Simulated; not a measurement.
Start from Ag$_{2}$S in the anti-fluorite structure (space group Fm-3m, No. 225; a = 6.1913 Å; a model cell, its experimental status unchecked). Axes: x, y, z lie along the cube axes.

Structures relaxed with DFT with r2SCAN, PAW potentials and a 500 eV plane-wave cutoff, without spin-orbit coupling.

Base:

Simulated powder pattern, Co Kα, λ = 1.79026 Å (kinematic, ideal powder, no thermal factors, no anomalous dispersion; the 14 strongest lines at most, above 2 %, up to 2θ = 90°):

```
2θ (°)  I/Imax (%)    hkl
------  ----------  -----
29.00          4.9  (111)
33.62           76  (200)
48.28          100  (220)
60.11           19  (222)
70.66           16  (400)
80.57           25  (420)
```

After one change:

Simulated powder pattern, Co Kα, λ = 1.79026 Å (kinematic, ideal powder, no thermal factors, no anomalous dispersion; the 14 strongest lines at most, above 2 %, up to 2θ = 90°):

```tsv
2θ (°)	I/Imax (%)
29.56	7.6
33.62	83
35.53	36
48.28	55
49.72	100
61.36	30
70.66	17
75.21	7.2
80.57	14
81.67	13
84.95	12
```

Question: Which of these changes matches the shifts?
A. uniaxial strain ε_zz = −5.23 %
B. uniaxial strain ε_xx = +1.05 %
C. tensor shear ε_xz = −1.28 %
D. uniaxial strain ε_yy = +1.24 %

Answer: A, uniaxial strain ε_zz = −5.23 %. Its volume per atom is 18.74 Å³ against 19.78 Å³, and its space group is I4/mmm (No. 139).

Whether these cells are dynamically stable was not tested. The final runs are not spin-polarised. This is not the structure that Ag2S has at room temperature and ambient pressure.
